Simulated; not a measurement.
## Li2CN2 (I4/mmm, No. 139, 5 atoms in the cell; start COD 4031435)

The numbers are results of PBE (PAW), not measurements.

Numerical settings: plane-wave cutoff 520 eV, 14×14×14 k mesh, Fermi–Dirac smearing 0.01 eV, scalar-relativistic PAW data made under PBE.

Cell (measured lattice):

```xyz
5
Lattice="-1.8435 1.8435 4.3340 1.8435 -1.8435 4.3340 1.8435 1.8435 -4.3340" Properties=species:S:1:pos:R:3 pbc="T T T"
N      0.0000     0.0000     1.2300
N      0.0000     0.0000     7.4380
C      0.0000     0.0000     0.0000
Li     0.0000     1.8435     2.1670
Li     1.8435     0.0000     2.1670
```

| Property | Value |
|---|---|
| band gap | 3.75 eV (direct) |
| direct gap at Γ | 5.27 eV |

Note: the file's cell can be that of a phase stable at another temperature; cell and atoms aren't relaxed at this level (largest force component 0.44 eV/Å, pressure 1.7 GPa).

The computed numbers hold no vibrational or temperature effects.

The program is a first-principles code.
